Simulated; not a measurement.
## AuZn: energy against volume

AuZn (CsCl type, Pm-3m, 15.312 Å³/atom at rest, cube axes along x, y and z) under an equal strain ε along all three axes. PBEsol in a plane-wave DFT program (PAW, default set), 420 eV, 18×18×18 Γ-centred mesh, Fermi-Dirac smearing 0.10 eV; ions are relaxed within the symmetry of each cell.

Here V stands for volume and E for E less E0.

| volume (Å³/atom) | E less E0 (meV/atom) | pressure (GPa) |
|---|---|---|
| 14.411 | 26.83 | 10.20 |
| 14.633 | 14.75 | 7.33 |
| 14.857 | 6.40 | 4.68 |
| 15.083 | 1.56 | 2.24 |
| 15.312 | 0.00 | 0.01 |
| 15.543 | 1.51 | -2.04 |
| 15.776 | 5.90 | -3.92 |
| 16.011 | 12.99 | -5.64 |
| 16.249 | 22.58 | -7.21 |
| 16.732 | ? | ? |

Question: Fit E against V with the third-order Birch-Murnaghan form, a cubic in V^(-2/3), and predict the withheld value at V = 16.732.

Answer: With u = V^(-2/3) - 0.162, the rows have u = 0.006864, 0.005152, 0.003467, 0.001810, 0.000173, -0.001438, -0.003023, -0.004582, -0.006123. Least squares gives E = 0.016 - 208.79·u + 582852·u² + 2439484·u³. Residuals (row less fit): -0.003, 0.005, 0.000, -0.002, 0.003, -0.004, -0.006, 0.015, -0.006; standard error 0.009 (degrees of freedom: 5). Its minimum lies at u = 0.000179, so V0 = (0.162179)^(-3/2) = 15.31. There d²E/du² = 1168000 and d³E/du³ = 1.464e7, so B0 = (4/9) × 15.31^(-7/3) × 1168000 × 0.160218 = 143 GPa (the last factor turns the table's units into GPa). At the withheld row, u = -0.009137, so E = 0.016 - 208.79 × (-0.009137) + 582852 × (-0.009137)² + 2439484 × (-0.009137)³ = 48.722 meV/atom. The calculation gives 48.61 meV/atom, 0.112 meV/atom below the prediction (0.2 % of the range of E in the table). The row lies outside the fitted rows, so this is an extrapolation. From the scatter of the fitted rows alone, a prediction at this place has a standard error of 0.035 meV/atom, so the miss is 3.2 times that.

In a metal these values are sensitive to mesh and smearing; energies are taken to zero smearing, stresses follow the free energy. Other structures, which can take over under pressure, weren't tried. Rows are the converged runs of the series near zero and its far end; series whose fitted rows scatter by over a few per cent of the range, as at a crossing or softening among them, aren't shown in this form.
